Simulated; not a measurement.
Short convergence ladders for Bi (R-3m, 2 atoms in the cell)

```yaml
crystal:
  lattice:
    - [4.14499, -2.26363, 0.00000]
    - [4.14499, 2.26363, 0.00000]
    - [2.90880, 0.00000, 3.72073]
  atoms:
    - { symbol: Bi, position: [0.23400, 0.23400, 0.23400] }
    - { symbol: Bi, position: [0.76600, 0.76600, 0.76600] }
```

Base method: PBEsol, default PAW files made with PBE (plane waves).

Base settings: basis.ecutwfc = 420 eV; kpoints.mp_grid.grid = 9 9 9; hamiltonian.xc = pbesol; hamiltonian.pseudopotentials = {kind: paw} (the program's default PAW files); scf.occupations.method = gaussian; scf.occupations.width = 0.1 eV.

Core times come from one kind of shared machine, to one figure; runs under 30 s give none.

**The force threshold of a relaxation**

On Bi (R-3m, 2 atoms in the cell): one atom moved by 0.15 angstrom.

In this ladder: relax = atoms.

The mesh stays at the base's, so the ladder's end is converged at best in this setting alone.

Only quantities that move along the ladder and can be compared are tabulated.

```tsv
relax.f_tol	largest force left (eV/Å)	relaxation steps
0.2 eV/Å	0.0149	2
0.1 eV/Å	0.0149	2
0.05 eV/Å	0.0149	3
0.03 eV/Å	0.0149	3
0.02 eV/Å	0.0149	3
0.01 eV/Å	0.0047	4
0.005 eV/Å	0.0047	4
0.002 eV/Å	0.0000	6
0.001 eV/Å	0.0000	6
```

Coarsest relax.f_tol that holds the largest force left within 0.01 eV/Å of the last step, with all finer ones: 0.01 eV/Å; the step before is off by 0.015 eV/Å.

**Zone-centre phonons against the mesh**

In this ladder: phonons.method = dfpt.

Frequencies are those of the unrelaxed cell, without the LO-TO term of polar crystals.

Only quantities that move along the ladder and can be compared are tabulated.

| kpoints.mp_grid.grid | highest zone-centre frequency (cm⁻¹) | core time / last (rough) |
|---|---|---|
| 3 3 3 | 95.1 | – |
| 4 4 4 | 102.6 | – |
| 5 5 5 | 106.1 | – |
| 6 6 6 | 108.2 | – |
| 7 7 7 | 105.6 | – |
| 11 11 11 | 106.0 | 0.2 |
| 13 13 13 | 105.2 | 0.5 |
| 16 16 16 | 104.4 | 1 |

Coarsest kpoints.mp_grid.grid that holds the highest zone-centre frequency within 5 cm⁻¹ of the last step, with all finer ones: 4 4 4; the step before is off by 9.3 cm⁻¹.

On the base run: the starting cell has typed, rounded lattice constants, without a prior relaxation at this level. Its lattice was rescaled by up to half a per cent.

Left out of this page: 1 run of the series stopped by limits of time or memory.

Keys are those of the program.
